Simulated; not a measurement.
ZnS (R3m, No. 160, 36 atoms in the cell; start mp-1202182; a measured phase of this formula has another space group) was calculated with r²SCAN+rVV10 (PAW).

Run with plane-wave cutoff 560 eV, 8×8×8 k mesh, Fermi–Dirac smearing 0.01 eV, scalar-relativistic PAW data made under PBE.

Cell (relaxed at this level):

```
ZnS
1.0
    1.89734     1.09543    55.84255
   -1.89734     1.09543    55.84255
    0.00000    -2.19086    55.84255
Zn S
18 18
Cartesian
  0.00000   0.00000   0.00668
  0.00000   0.00000   9.30665
  0.00000   0.00000  18.61208
  0.00000   0.00000  27.92232
  0.00000   0.00000  37.22796
  0.00000   0.00000  46.53328
  0.00000   0.00000  58.94864
  0.00000   0.00000  68.24948
  0.00000   0.00000  80.65978
  0.00000   0.00000  86.87087
  0.00000   0.00000  96.17075
  0.00000   0.00000 108.58580
  0.00000   0.00000 117.89148
  0.00000   0.00000 127.19207
  0.00000   0.00000 133.40317
  0.00000   0.00000 145.81281
  0.00000   0.00000 155.11330
  0.00000   0.00000 161.32413
  0.00000   0.00000   2.33063
  0.00000   0.00000  11.63125
  0.00000   0.00000  20.94078
  0.00000   0.00000  30.25110
  0.00000   0.00000  39.55255
  0.00000   0.00000  48.86186
  0.00000   0.00000  61.27336
  0.00000   0.00000  70.57404
  0.00000   0.00000  82.98413
  0.00000   0.00000  89.19477
  0.00000   0.00000  98.49526
  0.00000   0.00000 110.91455
  0.00000   0.00000 120.21613
  0.00000   0.00000 129.51634
  0.00000   0.00000 135.72699
  0.00000   0.00000 148.13749
  0.00000   0.00000 157.43752
  0.00000   0.00000 163.64762
```

### Question
Estimate the band gap that the calculation returns.

### Answer

- band gap: 2.72 eV (direct)

Computed values are for the static lattice.

A start named mp-… is a Materials Project structure, which need not be a measured phase.

The program is a quantum-chemistry and plane-wave code.
